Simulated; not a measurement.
# Worked sum: energy change on adding H to slab B from H2 (gas)

Subject: the energy change on adding H to slab B from H2 (gas). Reaction: cell B + 1/2 H2 (gas) → cell A. The sign is products less reactants.

A: a slab of Ir (fcc, Fm-3m) cut along (111), 6 atoms, hexagonal cell of 2.74 Å (6.5 Å²), symmetry P3m1, 9.9 Å thick under 16 Å of vacuum, in-plane vectors held at the crystal's; planes from bottom to top: Ir × 5 | H, its two faces unlike (dipole correction applied); added, foreign or displaced atoms, above the top plane: H bound to 3 Ir at 1.89 Å; against B it holds H more, on a cell with one atom a plane. Spin state of A with PBE: run without spin.

B: a slab of Ir (fcc, Fm-3m) cut along (111), 5 atoms, hexagonal cell of 2.74 Å (6.5 Å²), symmetry P-3m1, 8.8 Å thick under 16 Å of vacuum, in-plane vectors held at the crystal's; planes from bottom to top: Ir × 5; all atoms within 0.5 Å of the crystal's sites, so no reconstruction; spin state with PBE: run without spin.

Method: PAW, neutral cells at 0 K with nuclei at rest, on structures from PBE. The program runs with its PAW set soft_1. Other levels take these structures. The lattices are those relaxed with PBE, so at other levels the solids can be strained. A dispersion term (D3(BJ), or D4 for r2SCAN) was computed beside these levels and is taken off wherever the name lacks it. Spin-orbit coupling is left out. Cell A has symmetry P3m1 and got no random move, so less symmetric positions, which may lie lower, weren't tried.

Total energies of the cells in eV, at zero smearing width. They compare only within one column; the weights balance every element.

| cell | atoms | weight | r2SCAN |
|---|---|---|---|
| A: Ir(111) slab with H | 6 | +1 | -59764.45153 |
| B: Ir(111) slab | 5 | −1 | -59748.09407 |
| H2 (gas) | 2 | −1/2 | -31.88931 |

r2SCAN: (-59764.45153) − (-59748.09407) − 1/2 × (-31.88931) = -0.413 eV.

What follows from the r2SCAN value: Per mole of the reaction as written, -0.413 eV × 96.485 = -39.8 kJ.
